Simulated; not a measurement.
**The (321) surface of diamond in its 1x1 cell, relaxed from an ideal cut (the real face may reconstruct), outermost plane spacing 0.48 Å in the ideal cut (in the relaxation 2 C–C bonds broke)**

Computed with r2SCAN, at the PBE geometry (plane waves to 500 eV, PAW).

Set-up: 50 atoms, 11.5 Å thick at the start; mesh 6x5x1; 0.025 eV smearing; dipole correction on; single point; on the structure that PBE left under its start's symmetry; no spin, no spin-orbit, no U.

The surface energy (mean of both faces) is 5.95 J/m² and the ionisation potential (bulk valence edge below the top vacuum level) is 5.75 eV. The electron affinity (the ionisation potential less the bulk band gap) is 1.41 eV and the gap of the slab on its k-mesh is 1.98 eV. The highest filled level below the top vacuum level is 5.77 eV and the cost is roughly 7 core-minutes.
